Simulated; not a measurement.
TiS2 with two functionals, pressure 4.2 GPa

Consider TiS2 in the CdI2 type structure (space group P-3m1, No. 164; a = 3.361 Å, c = 5.522 Å; layered, stacked along the Cartesian z axis).

(Cell as relaxed with PBE-D3(BJ).)

Levels (PAW): PBE-D3(BJ) (420 eV, scalar-relativistic without spin-orbit coupling); r2SCAN+rVV10 (500 eV, without spin-orbit coupling).

Each level relaxes its own structure.

| base | PBE-D3(BJ) | r2SCAN+rVV10 |
|---|---|---|
| volume per atom | 18.00 Å³ | 19.27 Å³ |
| lattice parameter a | 3.361 Å | 3.410 Å |
| band gap | zero | 0.13 eV |

Perturbation: cell and atoms relaxed at a pressure of 4.2 GPa.

```
quantity                       PBE-D3(BJ)  r2SCAN+rVV10
-----------------------------  ----------  ------------
band gap                             zero          zero
shortest interatomic distance     2.387 Å       2.398 Å
```

PBE-D3(BJ)'s shortest interatomic distance lies 0.011 Å below r2SCAN+rVV10's (0.5 %); the two agree on the band gap. Neither level is exact; r2SCAN+rVV10 is the comparison here, not a measurement.

Load acts through the strain it causes; cell and atoms are relaxed under it. Whether these cells are dynamically stable was not tested. The final runs are not spin-polarised. A zero or small gap of TiS2 can be the functional's error rather than a property of the material.
